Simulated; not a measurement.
# A computed series for Mg2FeH6: response to strain and stress

Base system: Mg2FeH6 (space group Fm-3m, No. 225).

```xyz
9
Lattice="0.0000 3.1720 3.1720 3.1720 0.0000 3.1720 3.1720 3.1720 0.0000" Properties=species:S:1:pos:R:3 pbc="T T T"
Mg     1.5860     1.5860     1.5860
Mg     4.7580     4.7580     4.7580
Fe     0.0000     0.0000     0.0000
H      3.1720     4.7936     3.1720
H      3.1720     1.5504     3.1720
H      1.5504     3.1720     3.1720
H      4.7936     3.1720     3.1720
H      3.1720     3.1720     4.7936
H      3.1720     3.1720     1.5504
```

Cartesian axes are those of the cell as printed.

Atoms relax in every strained cell; under biaxial strain the out-of-plane vector relaxes, under stress the whole cell.

Computed with PBEsol (plane waves to 420 eV, PAW, spin-orbit coupling left out).

Candidates:
(a) isotropic strain −5.39 %
(b) isotropic strain +0.31 %
(c) biaxial strain +4.61 %, plane normal [110]
(d) uniaxial strain ε_xx = +1.02 %

Before the change:

The band gap comes out as 1.80 eV.

### Question
Order them by band gap, lowest first.

### Answer
(c) biaxial strain +4.61 %, plane normal [110] (1.67 eV), (d) uniaxial strain ε_xx = +1.02 % (1.77 eV), (b) isotropic strain +0.31 % (1.79 eV), (a) isotropic strain −5.39 % (1.92 eV)

A biaxial case was relaxed in a doubled cell and then solved in the primitive one. Each relaxation kept the symmetry of its starting cell; stability was not tested. So far from ambient conditions the real material may have changed phase. In one run the seeded moments were lost during the SCF. No spin polarisation for Mg2FeH6.

The program is an electronic-structure code.
